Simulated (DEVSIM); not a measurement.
Device: TiN/TiO2/p-In0.53Ga0.47As capacitor, at 300 K.

Layer 1 from the left is TiO2, thickness (nm) 3.00. Layer 2 from the left is In0.53Ga0.47As, thickness (nm) 800, Na (cm⁻³) 5e17.

Metal gate on the left, work function 4.7 eV. Fixed charge at the semiconductor interface -1.9e10 cm⁻² (in units of +e); no interface traps.

This is a model device: material constants are rounded textbook-type values typed into the input, and sizes, dopings and lifetimes were drawn at random. Values at 300 K.

TiO2: gap (eV) 3.2, affinity (eV) 3.9, permittivity 60. In0.53Ga0.47As: gap (eV) 0.74, affinity (eV) 4.51, permittivity 13.9, Nc (cm⁻³) 2.1e17, Nv (cm⁻³) 7.7e18.

DEVSIM, 1D Poisson equation in equilibrium, Boltzmann statistics, complete ionisation; no quantum confinement or tunnelling. Metal contacts follow the ideal Schottky-Mott rule: no Fermi-level pinning, no interface dipoles.

Q: What does the simulation give for the minimum of the low-frequency capacitance, the flat-band voltage?

A: minimum of the low-frequency capacitance 0.298 μF/cm²; flat-band voltage -0.48 V.
